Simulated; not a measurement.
**Effect of pressure −1 GPa on MoSi2**

Start from MoSi2 (space group I4/mmm, No. 139; a = 3.202 Å, c = 7.819 Å).

The change: a negative pressure, −1 GPa.

Computed with r2SCAN, no spin-orbit coupling. Γ-centred 14×14×14 mesh, Fermi–Dirac width 0.05 eV.

The density shrinks by 0.03 g/cm³, from 6.30 g/cm³ to 6.27 g/cm³ and the lattice parameter a rises by 0.5 pm to 320.7 pm. The c/a ratio stays essentially unchanged (2.442 → 2.441) and the shortest interatomic distance goes up by 0.3 pm (257.5 pm → 257.8 pm). The enthalpy H = E + PV relative to the base's energy is -0.08 eV/atom and the band gap is still zero.

Final structure:

```yaml
crystal:
  lattice:
    - [-1.60353, 1.60353, 3.91442]
    - [1.60353, -1.60353, 3.91442]
    - [1.60353, 1.60353, -3.91442]
  atoms:
    - { symbol: Mo, position: [0.00000, 0.00000, 0.00000] }
    - { symbol: Si, position: [0.33535, 0.33535, 0.00000] }
    - { symbol: Si, position: [0.66465, 0.66465, 0.00000] }
```

Load acts through the strain it causes; cell and atoms are relaxed under it. No phonon test of stability was made. The final runs are not spin-polarised.
